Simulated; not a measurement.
# GaAs under a change: x(P) = 0.75, 8 atoms, Amm2

Start from GaAs in the zinc blende structure (space group F-43m, No. 216; a = 5.659 Å).

The other end (x = 1) is GaP in the zinc blende structure (space group F-43m, No. 216): 20.11 Å³/atom, gap 1.45 eV.

Perturbation: P replaces 75.0 % of the As, ordered in a cell of 8 atoms (starting symmetry Amm2) and fully relaxed.

The values are results of PBEsol (PAW, no SOC), not measurements. k-mesh 9×5×5 (Γ-centred); smearing 0.05 eV (Fermi–Dirac), for the changed cell.

* **Volume per atom**: 20.71 Å³ (base 22.65 Å³)
* **Density**: 4.48 g/cm³ (base 5.30 g/cm³)
* **Shortest interatomic distance**: 2.350 Å (base 2.450 Å)
* **Band gap at Γ (a conduction valley at T may lie lower in the changed cell)**: 1.25 eV (base 0.42 eV)
* **Electron mass**: 0.69 mₑ along a, 0.33 mₑ along b, 0.21 mₑ along c (at T) (base 0.025 mₑ (at Γ))
* **Valence-band top at Γ (three highest levels, from the VBM)**: 0.00, -0.04, -0.05 eV (base 0.00, 0.00, 0.00 eV)
* **Mixing energy**: +7 meV/atom
* **Deviation of the volume from the linear (Vegard-type) interpolation**: -0.1 %
* **Mean first-shell distances**: As–Ga 2.417 Å (end compound 2.450 Å), P–Ga 2.366 Å (end compound 2.355 Å)

Final structure:

```
Ga4AsP3
1.0
    3.88254     0.00000     0.00000
    0.00000     3.88413     5.49421
    0.00000    -3.88413     5.49421
As P Ga
1 3 4
Cartesian
  1.94127   0.00000   6.87033
  0.00000   1.94416   4.12054
  0.00000  -1.94416   4.12054
  1.94127   0.00000   1.37314
  0.00000   0.00000   0.00347
  1.94127  -1.90327   2.77104
  1.94127   1.90327   2.77104
  0.00000   0.00000   5.44095
```

Each cell is one ordered arrangement of few atoms, which overstates ordering effects compared with a random alloy. Effective masses come from finite differences of ±0.01 Å⁻¹. Whether these cells are dynamically stable was not tested. Labels are those of the standard path for the cell's own space group.
